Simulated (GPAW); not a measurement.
GPAW 25.7.0, DFT, PBE, plane waves, PAW datasets of gpaw-data 1.0.1: MnSb (from the phase in space group 194, mp-786), 4 atoms, spin-polarised from a ferromagnetic start (5 μB on Mn). Basis and mesh were picked for this test and aren't claimed converged.

| Quantity | Result |
|---|---|
| cell | 4.15, 4.15, 5.79 Å; 90, 90, 120° |
| task | scf |
| mode.name | pw |
| mode.ecut | 500 eV |
| xc | PBE |
| k mesh | 4×4×4 |
| kpts.gamma | true |
| occupations.name | fermi-dirac |
| occupations.width | 0.02 eV |
| convergence.density (electrons an electron) | 1e-05 |
| maxiter | 150 |
| parallel.kpt | 2 |
| parallel.band | 1 |
| parallel.domain | 1 |
| parallel.sl_auto | false |
| parallel.augment_grids | true |
| eigensolver.name | dav (default) |
| eigensolver.niter | 2 (default) |
| convergence.eigenstates (eV² an electron) | 4e-08 (default) |
| convergence.energy (eV an electron) | 0.0005 (default) |
| k-points after symmetry (for each spin) | 36 |
| bands | 44 |
| electrons | 60 |
| plane waves | 2216 |
| coarse grid | 24*24*30 |
| symmetry operations | 2 |

Settings of this run: mixer.backend = broyden, mixer.beta = 0.05, mixer.nmaxold = 5, mixer.weight = 50, mixer.method = difference; 2 ranks.

```tsv
iteration	energy (eV)	log10 change of eigenstates	log10 change of density
2	-28.406094	-0.53	-1.57
3	-28.231068	-1.27	-1.60
4	-28.204529	-2.64	-1.78
5	-28.205619	-3.47	-1.78
6	-28.219451	-2.30	-1.80
7	-28.217850	-3.74	-2.39
8	-28.215504	-3.81	-2.45
9	-28.212255	-4.63	-2.55
10	-28.208966	-3.97	-2.63
11	-28.209391	-4.45	-2.95
12	-28.209567	-5.46	-3.15
13	-28.209393	-4.87	-3.17
14	-28.209436	-5.35	-3.51
15	-28.209417	-6.62	-3.58
16	-28.209402	-6.55	-3.63
17	-28.209397	-6.98	-3.71
18	-28.209396	-7.29	-3.74
19	-28.209401	-6.48	-3.77
20	-28.209394	-7.07	-3.84
21	-28.209394	-7.20	-3.88
22	-28.209394	-7.98	-3.92
23	-28.209394	-7.82	-4.01
24	-28.209395	-7.73	-4.11
25	-28.209395	-8.18	-4.20
26	-28.209395	-8.72	-4.21
27	-28.209395	-7.92	-4.22
28	-28.209397	-7.74	-4.28
29	-28.209396	-8.51	-4.37
30	-28.209396	-8.15	-4.47
31	-28.209396	-9.41	-4.58
32	-28.209396	-8.39	-4.60
33	-28.209396	-8.93	-4.62
34	-28.209396	-8.49	-4.66
35	-28.209396	-8.50	-4.77
36	-28.209396	-8.61	-4.95
37	-28.209396	-10.19	-5.04
```

It converged after 37 SCF iterations.

**Question.** Which change of one setting makes this cycle converge in far fewer steps?

**Answer.** This is not unique; one that fits is mixer.beta = 0.2 (15 SCF iterations) or mixer.backend = fft (18 SCF iterations), all else kept. The other changes of this size gave: mixer.backend = pulay (default) (20). With more settings changed, the fewest of all runs of this system: mixer.backend = pulay (default), mixer.beta = 0.6, mixer.nmaxold = 8, mixer.weight = 1 (11). The first change moves the result by: energy under 0.001 meV/atom, site moments under 0.001 μB. Counts are of single runs.
